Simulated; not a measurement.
Defect migration in CaBr2 (Pnnm): Br vacancy, charge state +1. The step: a nearby Br atom hops onto the vacant site; the atom moves 3.84 Å along (0.46, 0.14, 0.48) of the unit cell; the moving atom starts with neighbours Ca at 2.88, Ca at 2.93, Ca at 3.00 Å and ends with Ca at 2.91, Ca at 2.94, Ca at 2.97 Å. DFT values are from the program (plane-wave PAW, 420 eV unless said) in a cell of 48 host sites, spin-restricted, static, with no finite-size correction. The charge state is imposed; whether it is stable for some Fermi level was not computed. Forms of the defect that were not tried may lie lower. For the PBE band: the saddle point's order was not checked.

| Level | Forward barrier (eV) | Cost of the band or of the saddle's single point |
|---|---|---|
| CHGNet universal potential (has no charge state), its own band | 0.29 | - |
| PBE, the Γ point alone, band relaxed | 0.32 | very roughly 12 core-minutes |
| PBE, a 2×2×2 k-point mesh shifted by half a step, same geometries | 0.38 | roughly 2.6 core-minutes |
| HSE06, Γ point alone, same geometries | ? | very roughly 5 core-minutes |

Problem. Complete the blanks.

Solution. 
- HSE06, Γ point alone, same geometries, Forward barrier (eV): 0.34

The program is a first-principles code.
